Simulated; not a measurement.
Base system: Sc in the hcp (Mg type) structure (space group P6_3/mmc, No. 194; a = 3.318 Å, c = 5.186 Å; relaxed with 0.1 eV smearing). Axes: x lies along a and z along c of the hexagonal cell.

Computed with an electronic-structure code, PBE, PAW, cutoff 420 eV, without spin-orbit coupling.

Base values:

The pressure comes out as 0.0 GPa and the shortest interatomic distance comes out as 3.224 Å.

It is then changed as follows: the cell is stretched by 2.00 % along x with no lateral relaxation, atoms relaxed at fixed cell.

What does the calculation give for the pressure, shortest interatomic distance, largest internal atomic displacement and energy relative to the base after the change?

The pressure (mean of the normal stresses, compression positive) goes from zero to -1.0 GPa; the shortest interatomic distance increases by 0.010 Å to 3.234 Å; the largest internal atomic displacement comes out as 0.013 Å; the energy rises by 2.9 meV/atom.

The cells carry an imposed strain or load. No phonon test of stability was made. All final runs are without spin polarisation.
